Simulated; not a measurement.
Input and output of a self-consistent single point for La2O3 (P-3m1, 5 atoms in the cell) (unnamed code).

Computed with PBE0, PAW files made with PBE (plane waves; the unnamed code).

```
La2O3
1.0
    3.91742     0.00000     0.00000
   -1.95871     3.39258     0.00000
    0.00000     0.00000     6.09117
La O
2 3
Direct
  0.66667   0.33333   0.75376
  0.33333   0.66667   0.24624
  0.66667   0.33333   0.35411
  0.33333   0.66667   0.64589
  0.00000   0.00000   0.00000
```

Reference input (self-consistent single point, DFT, PBE0, plane waves, PAW files made with PBE): basis.ecutwfc = 420 eV; kpoints.mp_grid.grid = 6 6 3; hamiltonian.xc = pbe0; hamiltonian.pseudopotentials = {kind: paw} (the program's default PAW files); scf.occupations.method = fermi_dirac; scf.occupations.width = 0.02 eV. This run's input differs from it in these lines:

Unnamed-code input:
```diff
@@ -15,3 +15,3 @@
 kpoints:
-  mp_grid: { grid: [6, 6, 3] }
+  mp_grid: { grid: [5, 5, 3] }
 hamiltonian:
```

Output (repeated stretches shortened):

```
   [... inner SCF lines left out ...]
SCF 1 stopped early in 7 iterations: F = -14212.476241 eV  dr2 = 2.34e-4
Functional: x = 0.75 pbe(κ = 0.804, μ = 0.2195149727645171) + 0.25 exact, c = pbe(β = 0.06672455060314922)
Exchange kernel: α = 0.2500, full range, Wigner–Seitz truncation, v(0) = 11464.3918 eV·Å³, q-mesh 5×5×3, nearest image of the exchange supercell L = 18.27 Å, …
SCF 2 stopped early in 8 iterations: F = -14219.091567 eV  dr2 = 1.75e-6
hybrid outer 1: dexx = +5.070e-2 eV, tail = 1.48e-4 eV
Exchange kernel: α = 0.2500, full range, Wigner–Seitz truncation, v(0) = 11464.3918 eV·Å³, q-mesh 5×5×3, nearest image of the exchange supercell L = 18.27 Å, …
SCF 3 converged in 7 iterations: F = -14219.089222 eV  dr2 = 1.09e-9
hybrid outer 2: dexx = +3.909e-6 eV, tail = 5.46e-8 eV, Δε = 5.41e-3 eV (about 1.49e-4 eV left of the loop's levels), ΔF = 9.96e-4 eV/Å (tail 3.67e-4)
hybrid SCF converged: 2 outer / 15 inner (+7 warm-up), last move |dexx| = 3.91e-6 eV, tail = 5.46e-8 eV
Stability not checked (fock_operator)
Free energy (F): -14219.089222 eV
Frozen-core exchange: fock
Internal energy: -14219.089222 eV  (E = F + TS)
E sigma→0 (E₀):  -14219.089222 eV
Fermi energy:    11.472560 eV
--- Forces (eV/Å), atoms counted from 1 ---
  atom   1  La     0.00000000     0.00000000    -0.04623693
  atom   2  La    -0.00000000    -0.00000000     0.04623693
  atom   3  O      0.00000000    -0.00000000    -0.02041852
  atom   4  O     -0.00000000     0.00000000     0.02041852
  atom   5  O      0.00000000     0.00000000     0.00000000
--- Stress (GPa, compression-positive) ---
        0.866573       0.000000       0.000000
        0.000000       0.866573      -0.000000
        0.000000      -0.000000       1.147311
  P = ⅓ Tr σ = 0.9602 GPa (9.602 kbar)
  The stress holds the Pulay correction. Without it, at fixed plane waves, as pw.x and ABINIT print it: P = 0.7968 GPa
```

The run converged, with 22 iterations in all over 3 SCF loops. Against the reference run the free energy stays essentially unchanged (within 1 meV/atom), the pressure stays at 0.96 GPa, the largest force stays at 0.046 eV/Å and the gap on the mesh goes from 6.114 to 6.260 eV.

The starting cell comes from a database of computed structures (which also holds hypothetical and non-ambient phases and stackings), without a prior relaxation at this level. Its lattice was rescaled by a random factor within 2.5 % of one. The unnamed code's pressure includes its estimate of the finite-basis (Pulay) stress. Another mesh or the band path of this cell gives a smaller gap, so this value is not converged in the mesh.

Cost on one core of a shared machine: roughly 40 s.
